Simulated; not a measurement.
NH2 on the 1x1 (111) surface of fcc Ir, one in a 2x2 cell, started at the site 'hollow Ir-Ir-Ir over Ir at depth 4.4 Å'

The numbers are results of PBE (plane waves to 420 eV, PAW), not measurements.

Slab: 19 atoms, 6.6 Å thick at the start under the adsorbate (thin: gaps and levels are the slab's own); k 6x6x1, smearing 0.1 eV, dipole-corrected; 8 atoms held, the rest relaxed; symmetry of the start imposed; no spin, no spin-orbit, no U, no dispersion correction. At the end it is bonded to Ir. In PBE this state lies 0.03 eV over the lowest of the starts that converged ('hollow Ir-Ir-Ir over Ir at depth 2.2 Å').

```
Property                                                                                                                                          Value
--------------------------------------------------------------------------------------  ---------------------------------------------------------------
adsorption energy against NH3(g) − ½ H2(g)                                                                                                      0.58 eV
work function of the top face                                                                                                                   3.57 eV
change of the work function                                                                                                                    -1.92 eV
change of the step from the bottom to the top vacuum level, against the clean slab                                                             -1.94 eV
energy released by relaxation                                                                                                                   0.58 eV
height of the binding atom over the mean of the host atoms within 0.3 Å of the top one                                                          1.791 Å
nearest host atoms of the binding atom                                                                         Ir at 2.02 Å, Ir at 2.64 Å, Ir at 2.64 Å
largest move of a host atom                                                                                                                      0.09 Å
note                                                                                    in the relaxation the adsorbate left its starting site by 0.5 Å
cost                                                                                                             about 10 core-minutes (a rough figure)
```

A negative adsorption energy means that the adsorbate is more stable on the surface than in its reference.
